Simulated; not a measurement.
The structure below was relaxed with Kohn–Sham DFT with the PBE functional, run with PAW and 420 eV plane waves, no spin-orbit coupling, earlier PAW set.

```xyz
8
Lattice="3.3065 0.0000 0.0000 0.0000 6.6173 0.0000 0.0000 0.0000 4.6763" Properties=species:S:1:pos:R:3 pbc="T T T"
P      1.6532     4.1052     1.1798
As     0.0000     5.7602     3.4985
As     1.6532     0.8571     1.1603
P      0.0000     2.5121     3.5179
B      0.0000     4.0705     0.0577
B      1.6532     5.7261     2.2785
B      0.0000     0.8912     4.6166
B      1.6532     2.5469     2.3958
```

Q: Find the space group and the Wyckoff positions.

A: Space group Pmn2₁ (No. 31); a = 3.3065 Å, b = 6.6173 Å, c = 4.6763 Å, α = 90.00°, β = 90.00°, γ = 90.00°

| atom | site | symmetry | x | y | z |
|---|---|---|---|---|---|
| P | 2a | m.. | 0.0000 | 0.3796 | 0.7523 |
| As | 2a | m.. | 0.5000 | 0.1295 | 0.2481 |
| B | 2a | m.. | 0.0000 | 0.6151 | 0.0123 |
| B | 2a | m.. | 0.0000 | 0.1347 | 0.9872 |

Q: Describe the coordination.

A: The crystal has 8 atoms in its conventional cell. Cell: a = 3.306 Å, b = 6.617 Å, c = 4.676 Å, α = β = γ = 90.00°. P is surrounded by 4 B at 1.958–1.998 Å (tetrahedral). As is surrounded by 4 B at 2.055–2.093 Å (tetrahedral). B1 is surrounded by 3 P at 1.977–1.998 Å and 1 As at 2.093 Å (tetrahedral). B2 has 1 P at 1.958 Å and 3 As at 2.055–2.075 Å (tetrahedral). (Neighbours: up to the widest gap in distance over summed covalent radii, below 1.35, at either atom.)

Each cell is one ordered arrangement of few atoms, which overstates ordering effects compared with a random alloy. Whether these cells are dynamically stable was not tested. The cell was made from BP by this change: x(As) = 0.5, 8 atoms, Pmn2_1.
